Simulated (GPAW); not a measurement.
A self-consistent single point of FeS₂ (Pa-3, 12 atoms in the cell) with GPAW.

Method: vdW-DF-cx, LCAO dzp, GPAW PAW datasets PBE (gpaw-data 1.0.1) in GPAW.

```
FeS2
1.0
    5.31587     0.00000     0.00000
    0.00000     5.31587     0.00000
    0.00000     0.00000     5.31587
Fe S
4 8
Direct
  0.00000   0.50000   0.50000
  0.50000   0.50000   0.00000
  0.50000   0.00000   0.50000
  0.00000   0.00000   0.00000
  0.38538   0.11462   0.88538
  0.61462   0.88538   0.11462
  0.11462   0.88538   0.38538
  0.88538   0.11462   0.61462
  0.88538   0.38538   0.11462
  0.11462   0.61462   0.88538
  0.61462   0.61462   0.61462
  0.38538   0.38538   0.38538
```

Reference input (self-consistent single point, DFT PBE, LCAO dzp, GPAW PAW datasets PBE (gpaw-data 1.0.1)): mode = lcao; h = 0.18 Å; basis = dzp; xc = PBE; kpts = 3 3 3; mesh shift (steps) = 0 0 0; occupations.name = methfessel-paxton; occupations.width = 0.05 eV; occupations.order = 0; convergence.density = 1e-05 e/electron; convergence.energy = 1e-05 eV/electron; symmetry.symmorphic = false. This run's input differs from it in these lines:

```diff
@@ -24,3 +24,3 @@
             basis='dzp',
-            xc='PBE',
+            xc={'name': 'vdW-DF-cx', 'backend': 'libvdwxc'},
             kpts=(3, 3, 3),
```

Output (repeated stretches shortened):

```
     iter     time        total  log10-change:
                         energy   eigst   dens
iter:   1 --:--:--    65.799041        c
iter:   2 --:--:--    69.706049        c -0.98
iter:   3 --:--:--    71.987029        c -1.07
iter:   4 --:--:--    72.623569        c -1.27
iter:   5 --:--:--    72.790279        c -1.48
iter:   6 --:--:--    72.809350        c -2.00
iter:   7 --:--:--    72.820423        c -2.49
iter:   8 --:--:--    72.819971        c -2.70
iter:   9 --:--:--    72.820671c       c -3.09
iter:  10 --:--:--    72.820669c       c -3.45
iter:  11 --:--:--    72.820696c       c -3.49
iter:  12 --:--:--    72.820704c       c -3.61
iter:  13 --:--:--    72.820715c       c -3.66
iter:  14 --:--:--    72.820715c       c -4.55
iter:  15 --:--:--    72.820715c       c -4.72
iter:  16 --:--:--    72.820715c       c -4.95
iter:  17 --:--:--    72.820715c       c -5.64c
Converged after 17 iterations.

Dipole moment: (-0.041157, -0.041157, -0.041157) |e|*Ang

Energy contributions relative to reference atoms: (reference = -225338.777580)

Kinetic:       +148.319917
Potential:     -120.570960
External:        +0.000000
XC:             +44.675067
Entropy (-ST):   -0.000000
Local:           +0.396691
SIC:             +0.000000
--------------------------
Free energy:    +72.820715
Extrapolated:   +72.820715

Non-local vdW-DF-cx correlation energy: 4.923260
Semilocal GGA_X_LV_RPW86+LDA_C_PW energy: -760.223250
(Not including atomic contributions)
Showing only first 2 kpts
 Kpt  Band  Eigenvalues  Occupancy
  0    38     10.22712    2.00000
  0    39     10.51888    2.00000
  0    40     11.20513    0.00000
  0    41     12.32428    0.00000

  1    38     10.53580    2.00000
   [... lines left out ...]
Fermi level: 10.98353
Gap: 0.649 eV
Direct gap: 0.686 eV
   [... lines left out ...]
  1 Fe    0.00000    0.00000    0.00000
  2 Fe    0.00000    0.00000    0.00000
  3 Fe    0.00000   -0.00000   -0.00000
  4 S    -0.57883    0.57883   -0.57883
  5 S     0.57883   -0.57883    0.57883
  6 S     0.57883   -0.57883   -0.57883
  7 S    -0.57883    0.57883    0.57883
  8 S    -0.57883   -0.57883    0.57883
  9 S     0.57883    0.57883   -0.57883
 10 S     0.57883    0.57883    0.57883
 11 S    -0.57883   -0.57883   -0.57883
```

The run converged in 17 iterations. Against the reference run the largest force goes from 0.914 to 1.003 eV/Å and the gap on the mesh hardly changes (0.657 to 0.649 eV). The total energy is positive only because GPAW counts it from the PBE energies of the datasets' reference atoms, whatever functional is run. It is no binding energy and can't be compared with the PBE run's.

The starting cell comes from a database of computed structures (which also holds hypothetical and non-ambient phases and stackings), without a prior relaxation at this level. Its lattice was rescaled by a random factor within 2.5 % of one. Values carry the incompleteness of an atom-centred basis. Forces in this geometry exceed 1 eV/Å.

Cost on one core of a shared machine: roughly 60 s.
